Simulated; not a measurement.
## 6 layers of MoSe2, started at parallel, shifted by (2/3,1/3) (MoSe2 trigonal-prismatic (1H); facing atoms over hollows or bridges)

Computed with PBE+D3(BJ) (plane waves to 420 eV, PAW). Spin–orbit coupling is left out; the runs are not spin-polarised; PBE gaps are too small against experiment. Its k-point mesh 12×12×1, Fermi–Dirac width 0.01 eV. A dipole correction is on.

The gap between facing atomic planes is 3.00, 2.99, 3.00, 2.99, 3.00 Å and the step of the vacuum level across the stack (top less bottom) is +0.36 eV. The PBE gap over the mesh and listed points off it is 0.71 eV, indirect (lowest direct gap 1.19 eV) and the valence and conduction edges under the vacuum level of the lower face comes out as 4.61 and 3.90 eV.

```yaml
crystal:
  lattice:
    - [3.28228, 0.00000, 0.00000]
    - [-1.64114, 2.84254, 0.00000]
    - [0.00000, 0.00000, 53.54000]
  atoms:
    - { symbol: Se, position: [0.66667, 0.33333, 0.17281] }
    - { symbol: Mo, position: [0.33333, 0.66667, 0.20407] }
    - { symbol: Se, position: [0.66667, 0.33333, 0.23532] }
    - { symbol: Se, position: [0.33333, 0.66667, 0.29134] }
    - { symbol: Mo, position: [0.00000, 0.00000, 0.32251] }
    - { symbol: Se, position: [0.33333, 0.66667, 0.35376] }
    - { symbol: Se, position: [0.00000, 0.00000, 0.40961] }
    - { symbol: Mo, position: [0.66667, 0.33333, 0.44079] }
    - { symbol: Se, position: [0.00000, 0.00000, 0.47203] }
    - { symbol: Se, position: [0.66667, 0.33333, 0.52798] }
    - { symbol: Mo, position: [0.33333, 0.66667, 0.55916] }
    - { symbol: Se, position: [0.66667, 0.33333, 0.59041] }
    - { symbol: Se, position: [0.33333, 0.66667, 0.64627] }
    - { symbol: Mo, position: [0.00000, 0.00000, 0.67744] }
    - { symbol: Se, position: [0.33333, 0.66667, 0.70869] }
    - { symbol: Se, position: [0.00000, 0.00000, 0.76470] }
    - { symbol: Mo, position: [0.66667, 0.33333, 0.79591] }
    - { symbol: Se, position: [0.00000, 0.00000, 0.82720] }
```
